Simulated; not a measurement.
Start from BaF₂ in the fluorite structure (space group Fm-3m, No. 225).

```
BaF2
1.0
    0.00000     3.06871     3.06871
    3.06871     0.00000     3.06871
    3.06871     3.06871     0.00000
Ba F
1 2
Cartesian
  0.00000   0.00000   0.00000
  1.53435   1.53435   1.53435
  4.60306   4.60306   4.60306
```

Cartesian axes are those of the cell as printed.

The values are results of Kohn–Sham DFT with the PBEsol functional, run with PAW and 420 eV plane waves, no SOC, not measurements.

Free-standing slabs (3 atom(s) a layer) normal to [111] with 15 Å of vacuum; in-plane cell held at bulk.

One change was made to it. Results:

```
quantity          base                           after
-------------  -------  ------------------------------
band gap       6.83 eV                         6.35 eV
gap character        –  indirect, K–Γ (37 % along) → Γ
```

**Question.** Name the change that was made.
A. 2 layers
B. 4 layers
C. 1 layer

**Answer.** B, 4 layers. For comparison, the band gap in the other runs: 1 layer gives 5.88 eV; 2 layers gives 6.25 eV.

No phonon test of stability was made. Labels are those of the standard path for the cell's own space group.
